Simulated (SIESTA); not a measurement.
**A self-consistent single point of Sb2S3 (Pnma, 20 atoms in the cell) with SIESTA**

Level of theory: GGA PBE, numerical atomic orbitals TZP, PseudoDojo PBE standard norm-conserving potentials (rewritten from UPF to PSML) run with SIESTA.

Input as run:

```
# files in the folder: Sb.psml S.psml (PseudoDojo PBE standard)
SystemName  Sb2S3
SystemLabel siesta

NumberOfAtoms                20
NumberOfSpecies              2
%block ChemicalSpeciesLabel
  1 51 Sb
  2 16 S
%endblock ChemicalSpeciesLabel
LatticeConstant              11.678579 Ang
%block LatticeVectors
     1.000000000    0.000000000    0.000000000
     0.000000000    0.325821232    0.000000000
     0.000000000    0.000000000    0.963307094
%endblock LatticeVectors
AtomicCoordinatesFormat      Ang
%block AtomicCoordinatesAndAtomicSpecies
    10.012629706    2.853846750    5.237802004  1
     1.665949294    0.951282250    6.012255996  1
     7.505238794    0.951282250   10.862831004  1
     4.173340206    2.853846750    0.387226996  1
    11.292485178    0.951282250    1.947160039  1
     0.386093822    2.853846750    9.302897961  1
     6.225383322    2.853846750    7.572189039  1
     5.453195678    0.951282250    3.677868961  1
    10.229617703    2.853846750    0.691541065  2
     1.448961297    0.951282250   10.558516935  2
     7.288250797    0.951282250    6.316570065  2
     4.390328203    2.853846750    4.933487935  2
     0.566878225    2.853846750    4.266359495  2
    11.111700775    0.951282250    6.983698505  2
     5.272411275    0.951282250    9.891388495  2
     6.406167725    2.853846750    1.358669505  2
     3.506493345    0.951282250    2.121198436  2
     8.172085655    2.853846750    9.128859564  2
     2.332796155    2.853846750    7.746227436  2
     9.345782845    0.951282250    3.503830564  2
%endblock AtomicCoordinatesAndAtomicSpecies

XC.functional                GGA
XC.authors                   PBE
PAO.BasisSize                TZP
PAO.EnergyShift              0.01 Ry
MeshCutoff                   400 Ry
%block kgrid.MonkhorstPack
    2   0   0  0.0
    0   5   0  0.0
    0   0   2  0.0
%endblock kgrid.MonkhorstPack
OccupationFunction           MP
OccupationMPOrder            0
ElectronicTemperature        10.0 meV

MaxSCFIterations             150
SCF.Mixer.Method             Pulay
SCF.Mixer.Weight             0.25
SCF.Mixer.History            8
SCF.DM.Tolerance             1.0E-05
Diag.ParallelOverK           true
WriteForces                  true
```

Log, with long lists cut:

```
reinit: Reading from file input.fdf

reinit: System Name: Sb2S3
reinit: System Label: siesta

coor:   Atomic-coordinates input format  =     Cartesian coordinates
coor:                                          (in Angstroms)

siesta: Atomic coordinates (Bohr) and species
siesta:     18.92113   5.39299   9.89801  1        1
siesta:      3.14819   1.79766  11.36152  1        2
siesta:     14.18285   1.79766  20.52778  1        3
siesta:      7.88647   5.39299   0.73175  1        4
siesta:     21.33970   1.79766   3.67960  1        5
siesta:      0.72961   5.39299  17.57993  1        6
siesta:     11.76427   5.39299  14.30936  1        7
siesta:     10.30505   1.79766   6.95017  1        8
siesta:     19.33118   5.39299   1.30682  2        9
siesta:      2.73814   1.79766  19.95271  2       10
siesta:     13.77280   1.79766  11.93659  2       11
siesta:      8.29652   5.39299   9.32294  2       12
siesta:      1.07124   5.39299   8.06225  2       13
siesta:     20.99807   1.79766  13.19728  2       14
siesta:      9.96341   1.79766  18.69202  2       15
siesta:     12.10590   5.39299   2.56751  2       16
siesta:      6.62631   1.79766   4.00848  2       17
siesta:     15.44300   5.39299  17.25104  2       18
siesta:      4.40835   5.39299  14.63825  2       19
siesta:     17.66097   1.79766   6.62128  2       20

siesta: System type = bulk

initatomlists: Number of atoms, orbitals, and projectors:     20   380   472

siesta: ******************** Simulation parameters ****************************
redata: Spin configuration                          = none
redata: Time-Reversal Symmetry                      = T
redata: Number of Atomic Species                    =        2
redata: Mesh Cutoff                                 =   400.0000 Ry
redata: Net charge of the system                    =     0.0000 |e|
redata: Min. number of SCF Iter                     =        0
   [... lines left out ...]
diag: Used triangular part                          = Lower
diag: Absolute tolerance                            =  0.100E-15
diag: Orthogonalization factor                      =  0.100E-05
diag: Memory factor                                 =  1.0000

superc: Internal auxiliary supercell:     3 x     5 x     3  =      45
superc: Number of atoms, orbitals, and projectors:    900  17100  21240

                        Single-point calculation

superc: Internal auxiliary supercell:     3 x     5 x     3  =      45
superc: Number of atoms, orbitals, and projectors:    900  17100  21240

outcell: Unit cell vectors (Ang):
       11.678579    0.000000    0.000000
        0.000000    3.805129    0.000000
        0.000000    0.000000   11.250058

outcell: Cell vector modules (Ang)   :   11.678579    3.805129   11.250058
outcell: Cell angles (23,13,12) (deg):     90.0000     90.0000     90.0000
outcell: Cell volume (Ang**3)        :    499.9357
new_DM -- step:     1
Initializing Density Matrix...

Attempting to read DM from file... Failed...
DM filled with atomic data:

InitMesh: MESH = 144 x 48 x 144 = 995328
InitMesh: Mesh cutoff (required, used) =   400.000   420.191 Ry

stepf: Methfessel-Paxton step function
       Using Hermite-Gauss polynomials of order  0
        iscf     Eharris(eV)        E_KS(eV)     FreeEng(eV)     dDmax    Ef(eV) dHmax(eV)
   scf:    1   -23372.876304   -23373.891974   -23373.891974  0.920644 -4.068483  5.919051
   scf:    2   -23384.406862   -23380.320216   -23380.320216  0.064541 -2.807501  2.851333
   scf:    3   -23381.808867   -23381.259028   -23381.259028  0.035225 -3.482631  1.131933
   scf:    4   -23381.441303   -23381.362471   -23381.362471  0.011854 -3.784688  0.538066
   scf:    5   -23381.434267   -23381.404352   -23381.404352  0.011052 -4.097060  0.071386
   scf:    6   -23381.405956   -23381.405267   -23381.405267  0.001934 -4.130252  0.015120
   scf:    7   -23381.405661   -23381.405496   -23381.405496  0.001326 -4.135649  0.009355
   scf:    8   -23381.405542   -23381.405524   -23381.405524  0.000603 -4.138634  0.002130
   scf:    9   -23381.405533   -23381.405529   -23381.405529  0.000224 -4.139531  0.001003
   scf:   10   -23381.405531   -23381.405530   -23381.405530  0.000141 -4.139992  0.000206
   scf:   11   -23381.405530   -23381.405530   -23381.405530  0.000024 -4.140049  0.000074
   scf:   12   -23381.405530   -23381.405530   -23381.405530  0.000010 -4.140055  0.000038
   scf:   13   -23381.405530   -23381.405530   -23381.405530  0.000002 -4.140057  0.000023
SCF Convergence by DM+H criterion
max |DM_out - DM_in|         :     0.0000022516
max |H_out - H_in|      (eV) :     0.0000226667
SCF cycle converged after 13 iterations

Using DM_out to compute the final energy and forces

siesta: E_KS(eV) =           -23381.4055

siesta: E_KS - E_eggbox =    -23381.4055

siesta: Atomic forces (eV/Ang):
     1   -0.705409   -0.000000    0.531232
     2    0.705412   -0.000000   -0.531225
     3    0.705409    0.000000    0.531227
   [... 17 lines left out ...]
   Tot   -0.000000   -0.000000    0.000000
   Max    1.115784
   Res    0.552436    sqrt( Sum f_i^2 / 3N )
   Max    1.115784    constrained

Stress tensor Voigt[x,y,z,yz,xz,xy] (kbar):      -41.64      -43.07      -35.30        0.00       -0.00       -0.00
(Free)E + p*V (eV/cell)   -23368.9228
Target enthalpy (eV/cell)   -23381.4055

siesta: Program's energy decomposition (eV):
siesta: Ebs     =     -3795.942753
siesta: Eions   =     24176.798146
siesta: Ena     =      3798.886340
siesta: Ekin    =     12863.712047
siesta: Enl     =     -9946.556022
siesta: Eso     =         0.000000
siesta: Edftu   =         0.000000
siesta: DEna    =        37.171166
siesta: DUscf   =         4.685931
siesta: DUext   =         0.000000
siesta: Ex      =     -5585.783474
siesta: Ec      =      -376.723373
siesta: Exc     =     -5962.506847
siesta: Eharris =    -23381.405530
siesta: Etot    =    -23381.405530
siesta: FreeEng =    -23381.405530

siesta: Atomic forces (eV/Ang):
siesta:      1   -0.705409   -0.000000    0.531232
siesta:      2    0.705412   -0.000000   -0.531225
siesta:      3    0.705409    0.000000    0.531227
siesta:      4   -0.705412   -0.000000   -0.531231
siesta:      5    1.115784    0.000000    0.187603
siesta:      6   -1.115774   -0.000000   -0.187605
siesta:      7   -1.115782   -0.000000    0.187606
siesta:      8    1.115777    0.000000   -0.187603
siesta:      9   -0.600794   -0.000000   -0.692455
siesta:     10    0.600794    0.000000    0.692452
siesta:     11    0.600793    0.000000   -0.692453
siesta:     12   -0.600795   -0.000000    0.692455
siesta:     13    0.678196   -0.000000   -0.674736
siesta:     14   -0.678193   -0.000000    0.674737
siesta:     15   -0.678195    0.000000   -0.674737
siesta:     16    0.678194   -0.000000    0.674736
siesta:     17   -0.866251    0.000000    0.108458
siesta:     18    0.866251    0.000000   -0.108459
siesta:     19    0.866249    0.000000    0.108457
siesta:     20   -0.866254    0.000000   -0.108460
siesta: ----------------------------------------
siesta:    Tot   -0.000000   -0.000000    0.000000

siesta: Stress tensor (static) (eV/Ang**3):
siesta:    -0.025991    0.000000   -0.000000
siesta:    -0.000000   -0.026885    0.000000
siesta:    -0.000000    0.000000   -0.022031

siesta: Cell volume =        499.935698 Ang**3

siesta: Pressure (static):
siesta:                Solid            Molecule  Units
siesta:           0.00027194          0.00025760  Ry/Bohr**3
siesta:           0.02496861          0.02365186  eV/Ang**3
siesta:          40.00411586         37.89445023  kBar
```

The run converged in 13 iterations.

The starting cell comes from a database of computed structures (which also holds hypothetical and non-ambient phases and stackings), without a prior relaxation at this level. Its lattice was rescaled by a random factor within 2.5 % of one. Values carry the incompleteness of an atom-centred basis. With a pressure of about 4 GPa the cell is away from its equilibrium volume at this level. Forces in this geometry exceed 1 eV/Å.

Cost on one core of a shared machine: roughly 90 s.
